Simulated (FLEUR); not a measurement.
Worked example: self-consistent single point of BiSb (P1, 2 atoms in the cell) in FLEUR.

Method: LDA (Vosko-Wilk-Nusair), all-electron FLAPW (FLEUR), scalar-relativistic valence in FLEUR.

```
CELL_PARAMETERS angstrom
      2.22629     1.28535     3.97515
     -2.22629     1.28535     3.97515
      0.00000    -2.57070     3.97515
ATOMIC_POSITIONS crystal
  Sb 0.75034 0.79988 0.77507
  Bi 0.24965 0.20011 0.22492
```

Reference input (self-consistent single point, DFT, LDA (Vosko-Wilk-Nusair), all-electron FLAPW (FLEUR), scalar-relativistic valence): Kmax = 4.1 1/bohr; GmaxXC = 14.3 1/bohr; xcFunctional = vwn; jspins = 1; l_soc = F; mode = gauss; fermiSmearingEnergy = 0.00999582 Htr; mesh (inpgen div1-3) = 6 6 6; inpgen gamma flag = true; Gmax = 14.3 1/bohr; numbands = 0; maxIterBroyd = 99. This run's input differs from it in these lines:

```diff
@@ -15,3 +15,3 @@
 &exco xctyp='vwn' /
-&kpt div1=6 div2=6 div3=6 gamma=t /
+&kpt div1=5 div2=5 div3=5 /
 &end /
```

Log, with long lists cut:

```
 Iteration:     1   Distance:       4.75075887 me/bohr^3
 Iteration:     2   Distance:       4.42245113 me/bohr^3
 Iteration:     3   Distance:       1.65839338 me/bohr^3
 Iteration:     4   Distance:       0.56801180 me/bohr^3
 Iteration:     5   Distance:       0.47035674 me/bohr^3
   [... 6 lines left out ...]
 Iteration:    12   Distance:       0.00014521 me/bohr^3
 Iteration:    13   Distance:       0.00012625 me/bohr^3
 Iteration:    14   Distance:       0.00002301 me/bohr^3
 Iteration:    15   Distance:       0.00000403 me/bohr^3
 Reset of history
 Run finished successfully
 Stop message:
   Structural relaxation: new displacements generated

[file out, last iteration]
             iter=     16
[...]
          total density-effective poten   -4.9347814937E+04
          total charge density-energy d   -5.5239595000E+02
 Updated energy parameters for spin:           1
[...]
 fermi energy and band-weighting factors:

[...]
FERMIE:
          first approx. to ef    (T=0)  :   0.245342 htr   (energy of the highest occ. eigenvalue)
          number of occ. states  (T=0)  :        945
          first approx. to seigv (T=0)  : -13.547896 htr
          sum of weights of occ. states :  15.000000
          sum of semicore charge        :   0.000000 e
          fermi energy=   0.24755 har   work function=  -6.73631 ev
          number of valence electrons=  30.00000
   [... lines left out ...]
          total moment                 =     0.00000
 Direct bandgap for spin            1 :    2.4897002151436864E-002  Htr
 ---->    free energy=                    -28048.2825064846 htr
   [... lines left out ...]
      extrapolation for T->0
 ---->    total electron energy=          -28048.2825064846 htr
 ***** TOTAL FORCES ON ATOMS *****
 TOTAL FORCE FOR ATOM TYPE=  1  X= -0.208   Y=  0.000   Z= -5.068
                       FX_TOT= 0.019552 FY_TOT= 0.003844 FZ_TOT=-0.020595
 TOTAL FORCE FOR ATOM TYPE=  2  X=  0.208   Y=  0.000   Z=  5.068
                       FX_TOT=-0.019577 FY_TOT=-0.003848 FZ_TOT= 0.020644
```

The run converged in 15 iterations. FLEUR gives forces in its relaxation mode, with a further iteration, so its stop message speaks of a relaxation. Against the reference run the total energy drops by 14.9 meV/atom and the largest force goes from 1.524 to 1.476 eV/Å.

The starting cell comes from a database of computed structures (which also holds hypothetical and non-ambient phases and stackings), without a prior relaxation at this level. Its atoms were displaced at random from the sites of space group no. 160. Spin-orbit coupling is off. Values depend on the basis (sphere radii, cutoffs, local orbitals), which need not be converged. Forces in this geometry exceed 1 eV/Å. No gap is read from this output. The log's line on a gap gives a spacing of levels on this mesh, which the program prints for metals too.

Cost on one core of a shared machine: roughly 5 min.
